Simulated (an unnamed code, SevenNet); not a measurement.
**HfSiO4 (I4₁/amd, No. 141, 12 atoms in the cell; start mp-4609): properties by level of theory**

```json
[
 {"level (code)": "SevenNet-l3i5", "lattice parameter a (Å)": "6.625", "c axis length (Å)": "___"},
 {"level (code)": "PBEsol (unnamed code)", "lattice parameter a (Å)": "6.582", "c axis length (Å)": "5.966"},
 {"level (code)": "PBE-D3(BJ) (unnamed code)", "lattice parameter a (Å)": "6.607", "c axis length (Å)": "5.997"},
 {"level (code)": "r²SCAN-D4 (unnamed code)", "lattice parameter a (Å)": "___", "c axis length (Å)": "5.965"}
]
```

Question: Complete the blanks.

Answer: 
- SevenNet-l3i5, c axis length (Å): 6.004
- r²SCAN-D4 (unnamed code), lattice parameter a (Å): 6.569

Caveats: the relaxation could not lower the start's symmetry, so the cell can be a saddle point above a distorted one (SevenNet-l3i5, PBEsol, PBE-D3(BJ), r²SCAN-D4). The unnamed code's density-functional and Hartree–Fock values are scalar-relativistic unless marked +SOC, with PAW data made under PBE.

Static lattice: no zero-point or thermal effects.

A start named mp-… is a Materials Project structure, which need not be a measured phase.
